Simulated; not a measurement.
# Mg: response to strain

The reference is Mg in the hcp (Mg type) structure (space group P6_3/mmc, No. 194; relaxed with 0.1 eV smearing).

```
Mg
1.0
    3.19522     0.00000     0.00000
   -1.59761     2.76714     0.00000
    0.00000     0.00000     5.19658
Mg
2
Direct
  0.66667   0.33333   0.75000
  0.33333   0.66667   0.25000
```

Cartesian axes are those of the cell as printed.

Strains are applied to the cell and any free atomic positions relax.

Method: PBE (plane waves to 420 eV, PAW, scalar-relativistic without spin-orbit coupling).

Candidates:
(a) uniaxial strain ε_zz = −1.00 %
(b) uniaxial strain ε_zz = +3.00 %
(c) uniaxial strain ε_zz = +2.00 %

Notes on the quantities. energy relative to the base: free energy F.

Task: Order them by energy relative to the base, lowest first.

Result: (a) uniaxial strain ε_zz = −1.00 % (+0.5 meV/atom), (c) uniaxial strain ε_zz = +2.00 % (+1.8 meV/atom), (b) uniaxial strain ε_zz = +3.00 % (+4.1 meV/atom)

Stability against distortions was not tested.

The program is a first-principles code.
